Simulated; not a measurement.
Start of a relaxation of (CsPbCl3)6/(CsCaBr3)3 cubic perovskite (001) superlattice on CsPbCl3 (CsPbCl3 and CsCaBr3 held in this type, which need not be the stable form; untilted, as the cell's symmetry holds it, where a distortion can lie lower):

```yaml
crystal:
  lattice:
    - [5.73320, 0.00000, 0.00000]
    - [0.00000, 5.73320, 0.00000]
    - [0.00000, 0.00000, 51.80295]
  atoms:
    - { symbol: Cs, position: [0.00000, 0.00000, 0.00000] }
    - { symbol: Cl, position: [0.50000, 0.50000, 0.00000] }
    - { symbol: Pb, position: [0.50000, 0.50000, 0.05534] }
    - { symbol: Cl, position: [0.50000, 0.00000, 0.05534] }
    - { symbol: Cl, position: [0.00000, 0.50000, 0.05534] }
    - { symbol: Cs, position: [0.00000, 0.00000, 0.11067] }
    - { symbol: Cl, position: [0.50000, 0.50000, 0.11067] }
    - { symbol: Pb, position: [0.50000, 0.50000, 0.16601] }
    - { symbol: Cl, position: [0.50000, 0.00000, 0.16601] }
    - { symbol: Cl, position: [0.00000, 0.50000, 0.16601] }
    - { symbol: Cs, position: [0.00000, 0.00000, 0.22135] }
    - { symbol: Cl, position: [0.50000, 0.50000, 0.22135] }
    - { symbol: Pb, position: [0.50000, 0.50000, 0.27668] }
    - { symbol: Cl, position: [0.50000, 0.00000, 0.27668] }
    - { symbol: Cl, position: [0.00000, 0.50000, 0.27668] }
    - { symbol: Cs, position: [0.00000, 0.00000, 0.33202] }
    - { symbol: Cl, position: [0.50000, 0.50000, 0.33202] }
    - { symbol: Pb, position: [0.50000, 0.50000, 0.38736] }
    - { symbol: Cl, position: [0.50000, 0.00000, 0.38736] }
    - { symbol: Cl, position: [0.00000, 0.50000, 0.38736] }
    - { symbol: Cs, position: [0.00000, 0.00000, 0.44269] }
    - { symbol: Cl, position: [0.50000, 0.50000, 0.44269] }
    - { symbol: Pb, position: [0.50000, 0.50000, 0.49803] }
    - { symbol: Cl, position: [0.50000, 0.00000, 0.49803] }
    - { symbol: Cl, position: [0.00000, 0.50000, 0.49803] }
    - { symbol: Cs, position: [0.00000, 0.00000, 0.55337] }
    - { symbol: Cl, position: [0.50000, 0.50000, 0.55337] }
    - { symbol: Pb, position: [0.50000, 0.50000, 0.60870] }
    - { symbol: Cl, position: [0.50000, 0.00000, 0.60870] }
    - { symbol: Cl, position: [0.00000, 0.50000, 0.60870] }
    - { symbol: Cs, position: [0.00000, 0.00000, 0.66437] }
    - { symbol: Br, position: [0.50000, 0.50000, 0.66437] }
    - { symbol: Ca, position: [0.50000, 0.50000, 0.72036] }
    - { symbol: Br, position: [0.50000, 0.00000, 0.72036] }
    - { symbol: Br, position: [0.00000, 0.50000, 0.72036] }
    - { symbol: Cs, position: [0.00000, 0.00000, 0.77635] }
    - { symbol: Br, position: [0.50000, 0.50000, 0.77635] }
    - { symbol: Ca, position: [0.50000, 0.50000, 0.83235] }
    - { symbol: Br, position: [0.50000, 0.00000, 0.83235] }
    - { symbol: Br, position: [0.00000, 0.50000, 0.83235] }
    - { symbol: Cs, position: [0.00000, 0.00000, 0.88834] }
    - { symbol: Br, position: [0.50000, 0.50000, 0.88834] }
    - { symbol: Ca, position: [0.50000, 0.50000, 0.94433] }
    - { symbol: Br, position: [0.50000, 0.00000, 0.94433] }
    - { symbol: Br, position: [0.00000, 0.50000, 0.94433] }
```

Level of theory: PBE (plane waves to 420 eV, PAW). No spin–orbit coupling. Its k-point mesh 4×4×1, Fermi–Dirac width 0.01 eV.

Held fixed: cell quantities a, b, angles; free forces relaxed under 0.02 eV/Å.

### Question
What does it relax into, and how much energy is released?

### Answer
The energy falls by 0.083 eV, and the end has space group P4mm, which the start had and the run cannot lower.

```yaml
crystal:
  lattice:
    - [5.73320, 0.00000, 0.00000]
    - [0.00000, 5.73320, 0.00000]
    - [0.00000, 0.00000, 51.75024]
  atoms:
    - { symbol: Cs, position: [0.00000, 0.00000, 0.00034] }
    - { symbol: Cl, position: [0.50000, 0.50000, 0.99841] }
    - { symbol: Pb, position: [0.50000, 0.50000, 0.05424] }
    - { symbol: Cl, position: [0.50000, 0.00000, 0.05472] }
    - { symbol: Cl, position: [0.00000, 0.50000, 0.05472] }
    - { symbol: Cs, position: [0.00000, 0.00000, 0.10969] }
    - { symbol: Cl, position: [0.50000, 0.50000, 0.10947] }
    - { symbol: Pb, position: [0.50000, 0.50000, 0.16497] }
    - { symbol: Cl, position: [0.50000, 0.00000, 0.16494] }
    - { symbol: Cl, position: [0.00000, 0.50000, 0.16494] }
    - { symbol: Cs, position: [0.00000, 0.00000, 0.22047] }
    - { symbol: Cl, position: [0.50000, 0.50000, 0.22031] }
    - { symbol: Pb, position: [0.50000, 0.50000, 0.27575] }
    - { symbol: Cl, position: [0.50000, 0.00000, 0.27562] }
    - { symbol: Cl, position: [0.00000, 0.50000, 0.27562] }
    - { symbol: Cs, position: [0.00000, 0.00000, 0.33141] }
    - { symbol: Cl, position: [0.50000, 0.50000, 0.33115] }
    - { symbol: Pb, position: [0.50000, 0.50000, 0.38651] }
    - { symbol: Cl, position: [0.50000, 0.00000, 0.38632] }
    - { symbol: Cl, position: [0.00000, 0.50000, 0.38632] }
    - { symbol: Cs, position: [0.00000, 0.00000, 0.44250] }
    - { symbol: Cl, position: [0.50000, 0.50000, 0.44201] }
    - { symbol: Pb, position: [0.50000, 0.50000, 0.49719] }
    - { symbol: Cl, position: [0.50000, 0.00000, 0.49683] }
    - { symbol: Cl, position: [0.00000, 0.50000, 0.49683] }
    - { symbol: Cs, position: [0.00000, 0.00000, 0.55383] }
    - { symbol: Cl, position: [0.50000, 0.50000, 0.55291] }
    - { symbol: Pb, position: [0.50000, 0.50000, 0.60764] }
    - { symbol: Cl, position: [0.50000, 0.00000, 0.60673] }
    - { symbol: Cl, position: [0.00000, 0.50000, 0.60673] }
    - { symbol: Cs, position: [0.00000, 0.00000, 0.66580] }
    - { symbol: Br, position: [0.50000, 0.50000, 0.66676] }
    - { symbol: Ca, position: [0.50000, 0.50000, 0.72262] }
    - { symbol: Br, position: [0.50000, 0.00000, 0.72221] }
    - { symbol: Br, position: [0.00000, 0.50000, 0.72221] }
    - { symbol: Cs, position: [0.00000, 0.00000, 0.77822] }
    - { symbol: Br, position: [0.50000, 0.50000, 0.77836] }
    - { symbol: Ca, position: [0.50000, 0.50000, 0.83432] }
    - { symbol: Br, position: [0.50000, 0.00000, 0.83412] }
    - { symbol: Br, position: [0.00000, 0.50000, 0.83412] }
    - { symbol: Cs, position: [0.00000, 0.00000, 0.88987] }
    - { symbol: Br, position: [0.50000, 0.50000, 0.89007] }
    - { symbol: Ca, position: [0.50000, 0.50000, 0.94619] }
    - { symbol: Br, position: [0.50000, 0.00000, 0.94590] }
    - { symbol: Br, position: [0.00000, 0.50000, 0.94590] }
```
